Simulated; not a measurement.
InSb (Cmcm, No. 63, 12 atoms in the cell; start mp-20253; a measured phase of this formula has another space group): properties by level of theory

| level (code) | equilibrium volume per atom (Å³/atom) | formation enthalpy (eV/atom) |
|---|---|---|
| LDA | 26.41 | -0.025 |
| PBEsol | 27.15 | -0.020 |
| PBE-D3(BJ) | 27.38 | -0.016 |
| PBE-D4 | 27.37 | -0.018 |
| r²SCAN | (withheld) | -0.066 |
| r²SCAN-D4 | (withheld) | -0.066 |

Within the same space group, r²SCAN and r²SCAN-D4 relaxed to a clearly different arrangement of the atoms, with a longer c axis, than the other levels did. Their volumes therefore differ by structure as well as by functional.

### Question
Fill in the missing entries.

### Answer

- r²SCAN, equilibrium volume per atom (Å³/atom): 28.80
- r²SCAN-D4, equilibrium volume per atom (Å³/atom): 28.27

Caveats: the relaxation could not lower the start's symmetry, so the cell can be a saddle point above a distorted one (LDA, PBEsol, PBE-D3(BJ), PBE-D4, r²SCAN, r²SCAN-D4). The program's density-functional and Hartree–Fock values are scalar-relativistic unless marked +SOC, with PAW data made under PBE.

The computed numbers hold no vibrational or temperature effects.

A start named mp-… is a Materials Project structure, which need not be a measured phase.
